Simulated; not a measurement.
Start from Pb in the fcc (Cu type) structure (space group Fm-3m, No. 225; a = 5.040 Å; relaxed with 0.1 eV smearing). Axes: x, y, z lie along the cube axes.

Level of theory: PBE (PAW; 420 eV plane waves; no spin-orbit coupling).

One thing is altered: the cell is compressed by 0.50 % along z with no lateral relaxation; the atoms relax in the strained cell.

Problem. Predict the new stress.

Solution. The stress (xx, yy, zz, yz, xz, xy; compression positive) comes out as (0.2, 0.2, 0.2, 0.0, 0.0, 0.0) GPa.

No phonon test of stability was made.
